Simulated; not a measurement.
Consider a 16-atom cell of (Ga,In)As started in the zinc blende structure, site fractions Ga 0.250, In 0.750, short-range order -0.11 in the first shell of the mixed sites (0 is random, a negative value favours unlike neighbours), space group Amm2 at the end, an ordered arrangement that its symmetry holds. Its start:

```yaml
crystal:
  lattice:
    - [0.00028, 6.08538, 6.08513]
    - [6.08538, 0.00028, 6.08513]
    - [6.08565, 6.08565, 0.00000]
  atoms:
    - { symbol: In, position: [0.99960, 0.99960, 0.99571] }
    - { symbol: In, position: [0.99960, 0.99960, 0.50509] }
    - { symbol: In, position: [0.00295, 0.50295, 0.99705] }
    - { symbol: Ga, position: [0.99805, 0.49805, 0.50195] }
    - { symbol: In, position: [0.50295, 0.00295, 0.99705] }
    - { symbol: Ga, position: [0.49805, 0.99805, 0.50195] }
    - { symbol: In, position: [0.49960, 0.49960, 0.99571] }
    - { symbol: In, position: [0.49960, 0.49960, 0.50509] }
    - { symbol: As, position: [0.12464, 0.12464, 0.12536] }
    - { symbol: As, position: [0.13761, 0.13761, 0.61239] }
    - { symbol: As, position: [0.11877, 0.61877, 0.14460] }
    - { symbol: As, position: [0.11877, 0.61877, 0.61785] }
    - { symbol: As, position: [0.61877, 0.11877, 0.14460] }
    - { symbol: As, position: [0.61877, 0.11877, 0.61785] }
    - { symbol: As, position: [0.62464, 0.62464, 0.12536] }
    - { symbol: As, position: [0.63761, 0.63761, 0.61239] }
```

The mixing enthalpy is taken against the end members in the zinc blende type, relaxed in the same cell and mesh.

The numbers are results of PBE (plane waves to 420 eV, PAW), not measurements. Spin–orbit coupling is left out; PBE gaps are too small against experiment. Its k-point mesh 4×4×4, Fermi–Dirac width 0.01 eV.

| end member | weight | volume per atom (Å³) | PBE gap (eV) |
|---|---|---|---|
| GaAs | 0.250 | 23.70 | 0.16 |
| InAs | 0.750 | 29.65 | 0.00 |

Q: Predict the alloy's volume, bond lengths, mixing enthalpy and gap.

A: 
| Property | Value |
|---|---|
| volume per atom | 28.09 Å³ |
| As–In bonds | 2.663 Å on average, from 2.636 to 2.698 (24) |
| As–Ga bonds | 2.547 Å on average, from 2.526 to 2.568 (8) |
| mixing enthalpy per site of the mixed sublattice | 37 meV |
| departure of the mean lattice parameter from Vegard's line | under 0.15 %, inside the noise of the relaxations |
| PBE gap over the mesh and listed points off it | closed or nearly so |
